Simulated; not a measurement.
## Step by step: formation energy of YC (rock salt, Fm-3m) from the elements

This concerns the formation energy of YC (rock salt, Fm-3m) from the elements. Reaction: C (graphite) + Y (hcp) → YC (rock salt). A negative value means that the right-hand side lies lower. The value is per atom of the solid.

YC (rock salt, Fm-3m), 2 atoms in the cell; this is a structure built by hand that this text hasn't matched to a measured one. Conventional cell: a = b = c = 5.0449 Å, α = β = γ = 90.00°.

The program with PAW potentials; structures come from PBE+D3(BJ) relaxations, nuclei static, no net charge. The program runs with its default PAW set. Other levels take these structures. The lattices are those relaxed with PBE+D3(BJ), so at other levels the solids can be strained, which adds to the spread.

Total energies of the cells in eV, at zero smearing width. They compare only within one column; the weights balance every element.

| cell | atoms | weight | PBE+D3(BJ) | RPBE |
|---|---|---|---|---|
| YC (rock salt) | 2 | +4 | -4100.15524 | -4107.59862 |
| C (graphite) | 4 | −1 | -1004.33912 | -1008.87576 |
| Y (hcp) | 2 | −2 | -7698.02322 | -7710.88175 |

PBE+D3(BJ): 4 × (-4100.15524) − (-1004.33912) − 2 × (-7698.02322) = -0.235 eV; dividing by 8 atoms gives -0.03 eV/atom.

RPBE: 4 × (-4107.59862) − (-1008.87576) − 2 × (-7710.88175) = 0.245 eV; dividing by 8 atoms gives 0.03 eV/atom.

What follows from the PBE+D3(BJ) value: A formula unit of YC has 2 atoms, so it forms with -0.0294 × 2 = -0.059 eV, or -5.7 kJ/mol at 96.485 kJ/mol per eV.
